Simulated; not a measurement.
## Response to strain in SiC

The reference is SiC (space group P6_3mc, No. 186; a = 3.0781 Å, c = 10.0760 Å). Axes: x lies along a and z along c of the hexagonal cell.

Strains are applied to the cell and any free atomic positions relax.

Calculations: Kohn–Sham DFT with the PBEsol functional, run with PAW and 420 eV plane waves, without spin-orbit coupling.

Candidates:
(a) tensor shear ε_xz = +1.20 %
(b) tensor shear ε_xz = +1.60 %
(c) tensor shear ε_xz = +0.80 %
(d) tensor shear ε_xz = +0.40 %
(e) tensor shear ε_xz = +2.00 %

Notes on the quantities. energy relative to the base: free energy F.

Task: Order them by energy relative to the base, lowest first.

Result: (d) tensor shear ε_xz = +0.40 % (+0.3 meV/atom), (c) tensor shear ε_xz = +0.80 % (+1.3 meV/atom), (a) tensor shear ε_xz = +1.20 % (+2.9 meV/atom), (b) tensor shear ε_xz = +1.60 % (+5.2 meV/atom), (e) tensor shear ε_xz = +2.00 % (+8.1 meV/atom)

No phonon test of stability was made.
